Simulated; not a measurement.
```xyz
12
Lattice="4.4256 0.0000 0.0000 -2.2128 3.8327 0.0000 0.0000 0.0000 21.7183" Properties=species:S:1:pos:R:3 pbc="T T T"
Hg     0.0000     0.0000    -0.0029
Se     0.0000     0.0000     2.7177
Hg     0.0000     5.1102     3.6194
Se     0.0000     5.1102     6.3312
Hg     0.0000     2.5551     7.2346
Se     0.0000     2.5551     9.9548
Hg     0.0000     5.1102    10.8579
Se     0.0000     5.1102    13.5768
Hg     0.0000     2.5551    14.4796
Se     0.0000     2.5551    17.1990
Hg     0.0000     5.1102    18.1002
Se     0.0000     5.1102    20.8120
```

Methods: PBE (plane waves to 420 eV, PAW); HSE06 (plane waves to 420 eV, PAW). Geometries and values that name no level are of the first. Scalar-relativistic, without spin–orbit coupling; with elements this heavy it can move edges by tenths of an eV. Its k-point mesh 12×12×2, Fermi–Dirac width 0.01 eV. HSE06 ran on meshes of its own (6×6×1); its edges and gaps are taken over the mesh and over extra points off it, mostly where PBE has its edges.

**Question.** Which polytype is this, and how does it compare with the cubic form?

**Answer.** HgSe 6H (hchhhc), stacking ACBCBC, hexagonality 67 %, space group P3m1 (a stacking that need not occur in nature); +3.9 meV/atom against 3C, layer spacing over a = 0.8179 (ideal 0.8165), PBE gap 0.00 eV, HSE06 gap 0.00 eV.
